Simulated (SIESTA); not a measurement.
## Short convergence ladders for a (110) slab of W (cut from a parent of space group no. 229; 3 atoms in the cell)

```yaml
crystal:
  lattice:
    - [2.72296, 0.00000, 0.00000]
    - [-3.63061, 2.56723, 0.00000]
    - [0.00000, 0.00000, 18.44660]
  atoms:
    - { symbol: W, position: [0.00000, 0.00000, 0.37947] }
    - { symbol: W, position: [0.00000, 0.50000, 0.50000] }
    - { symbol: W, position: [0.00000, 0.00000, 0.62053] }
```

Base method: GGA PBE, numerical atomic orbitals DZP, PseudoDojo PBE standard norm-conserving potentials (rewritten from UPF to PSML) (SIESTA).

Base settings: XC.functional = GGA; XC.authors = PBE; potentials = PseudoDojo PBE standard; PAO.BasisSize = DZP; PAO.EnergyShift = 0.01 Ry; MeshCutoff = 350 Ry; kgrid.MonkhorstPack = 9 9 1; OccupationFunction = FD; ElectronicTemperature = 1160.45 K; MaxSCFIterations = 150.

Core times come from one kind of shared machine, to one figure; runs under 30 s give none.

**The vacuum**

The k-mesh stays at the base's, so the ladder's end is converged at best in this setting alone.

Only quantities that move along the ladder and can be compared are tabulated; forces are left out, as grid noise moves with the cell.

```csv
vacuum between outermost atoms (Å),free energy less the last step's (meV/atom)
3.0,-464.33
5.0,-46.47
7.0,0.03
10.0,0.03
14.0,0.00
30.0,0.00
```

Smallest vacuum between outermost atoms (Å) that holds the free energy within 0.5 meV/atom of the last step, with all finer ones: 7.0; the step before is off by 46 meV/atom.

**The cutoff of the real-space grid**

The k-mesh stays at the base's, so the ladder's end is converged at best in this setting alone.

Only quantities that move along the ladder and can be compared are tabulated.

```tsv
MeshCutoff	free energy less the last step's (meV/atom)	core time / last (rough)
175 Ry (221 Ry used)	-2.35	–
210 Ry (221 Ry used)	-2.13	0.2
245 Ry (362 Ry used)	-0.44	0.3
350 Ry (394 Ry used)	-0.27	0.3
420 Ry (485 Ry used)	-0.29	0.3
700 Ry (859 Ry used)	0.00	1
```

Coarsest MeshCutoff that holds the free energy within 1 meV/atom of the last step, with all finer ones: 245 Ry (362 Ry used), at about 0.3 of the last step's time; the step before is off by 2.1 meV/atom.

Two neighbours can agree and both be off: 175 Ry and 210 Ry differ by 0.21 meV/atom in the free energy, yet lie about 2.1 meV/atom from the last step.

On the base run: the starting cell has typed, rounded lattice constants, without a prior relaxation at this level. The slab is cut from that crystal, and its faces are unrelaxed. Its lattice was rescaled by up to half a per cent. Spin polarisation is off. Values carry the incompleteness of an atom-centred basis.
